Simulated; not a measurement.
Starting structure for the (111) surface of germanium, Si on the surface atoms and those under them, no caps (bottom of the slab: built like the top, H on every dangling bond, free).

```xyz
9
Lattice="4.0729 0.0000 0.0000 -2.0365 3.5273 0.0000 0.0000 0.0000 28.5000" Properties=species:S:1:pos:R:3 pbc="T T T"
Ge     0.0000     0.0000     9.6310
Ge     0.0000     2.3515    10.4623
Ge     0.0000     2.3515    12.9565
Ge     2.0365     1.1758    13.7879
Ge     2.0365     1.1758    16.2820
Ge     0.0000     0.0000    17.1134
Si     0.0000     0.0000    19.6076
Si     0.0000     2.3515    20.4390
H      0.0000     0.0000     8.0610
```

Calculation: PBE (plane waves to 420 eV, PAW).

Set-up: 9 atoms, 12.4 Å thick at the start with caps and adatoms (thin: gaps and levels are the slab's own); mesh 8x8x1; 0.025 eV smearing; dipole correction on; 2 atoms held, the rest relaxed; start symmetry kept, larger cells not searched; spin-polarised, no spin-orbit, no U. Held atoms (counted from 1): 4, 5.

Q: Which atoms move most when this structure relaxes, how far, and what energy is gained?

A: the energy falls by 0.13 eV. It is one candidate, not shown to be the stable structure of the face. Moves over a fifth of the largest (Å, atoms counted from 1):

```json
[
 {"atom": "Si8", "Δx": "0.00", "Δy": "0.00", "Δz": "-0.29"},
 {"atom": "H9", "Δx": "0.00", "Δy": "0.00", "Δz": "0.06"}
]
```

Path of the relaxation:

| step | E − E_final (eV) | largest force component (eV/Å) |
|---|---|---|
| 1 | 0.132 | 1.028 |
| 2 | 0.011 | 0.148 |
| 3 | 0.000 | 0.032 |
| 4 | 0.000 | 0.007 |
